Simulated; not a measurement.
## Ligand and proton exchange on Al2O3 surfaces

Thin periodic slabs, each step in the surface cell of its own model. These are PBE-D3(BJ) (plane waves to 420 eV, PAW) values and carry that method's errors. Each barrier is the saddle point's height over the relaxed start (climbing-image NEB, finished by a saddle search where needed); no vibrational corrections are included. Cells are small and meshes coarse, so shifts of a tenth of an eV or more with better settings are possible. Spin is allowed only where an open shell was expected (on metallic slabs mostly not); no spin-orbit coupling or Hubbard U; both SiH4 saddle points show a single imaginary mode in a partial vibrational analysis; each end was relaxed from one prepared geometry.

```
step                                                                                                                                                                                                                                                                  adsorption (eV)  reaction energy (eV)  barrier (eV)
--------------------------------------------------------------------------------------------------------------------------------------------------------------------------------------------------------------------------------------------------------------------  ---------------  --------------------  ------------
alpha-Al2O3(0001), fully hydroxylated: H2O attacks the fragment of SiH4 (twice exchanged) and H2 forms, starting from the surface left by an earlier step (the surface fragment of SiH4 exchanges a second ligand with a neighbouring O-H group), after H2 has left                 -                 -0.82          1.12
alpha-Al2O3(0001), fully hydroxylated: H2O attacks the fragment of SiH4 (once exchanged) and H2 forms, starting from the surface left by an earlier step (SiH4 exchanges a ligand with a surface O-H group and H2 forms), after H2 has left                                     -0.39                 -0.73          1.81
alpha-Al2O3(0001), fully hydroxylated: the surface fragment of TMI exchanges a second ligand with a neighbouring O-H group, starting from the surface left by an earlier step (TMI exchanges a ligand with a surface O-H group and alkane forms), after CH4 has left                -                  0.29          1.55
alpha-Al2O3(0001), fully hydroxylated: H2O attacks the fragment of BF3 (twice exchanged) and HF forms, starting from the surface left by an earlier step (the surface fragment of BF3 exchanges a second ligand with a neighbouring O-H group), after HF has left               -0.60                  0.23             ?
```

Problem. Complete the blanks.

Solution. 
- alpha-Al2O3(0001), fully hydroxylated: H2O attacks the fragment of BF3 (twice exchanged) and HF forms, starting from the surface left by an earlier step (the surface fragment of BF3 exchanges a second ligand with a neighbouring O-H group), after HF has left, barrier (eV): 1.48

Here TMI is trimethylindium.
